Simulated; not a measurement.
We consider PbTe (within 0.1 Å of P6₃/mmc, No. 194, 8 atoms in the cell; start mp-2517816; hypothetical NiAs-type arrangement at zero pressure, not the rocksalt ground state), described by LDA (plane waves, PAW).

Numerical settings: plane-wave cutoff 520 eV, 4×8×4 k mesh (along the axes of the cell as run), Fermi–Dirac smearing 0.01 eV, scalar-relativistic PAW data made under PBE.

Cell (relaxed at this level):

```
PbTe
1.0
    7.77399     0.00000     0.00000
    0.00000     4.42409     0.00000
    0.00000     0.00000     7.65848
Te Pb
4 4
Direct
  0.24988   0.75000   0.08339
  0.75012   0.25000   0.91661
  0.25012   0.25000   0.58339
  0.74988   0.75000   0.41661
  0.00017   0.75000   0.74984
  0.99983   0.25000   0.25016
  0.49983   0.25000   0.24984
  0.50017   0.75000   0.75016
```

Q: Estimate the bulk modulus B0 that the calculation returns.

A: 
bulk modulus B0: 44.1 GPa

The run finds no gap.

Note: the bulk modulus is −V dP/dV from two relaxed cells at ±2 % in volume.

Spin–orbit coupling is not included; it can open a gap where bands touch, and shift volumes and moduli.

Static lattice: no zero-point or thermal effects.

The zero-pressure relaxation alone took very roughly 4 core-minutes; the two cells at ±2 % come on top.

A start named mp-… is a Materials Project structure, which need not be a measured phase.
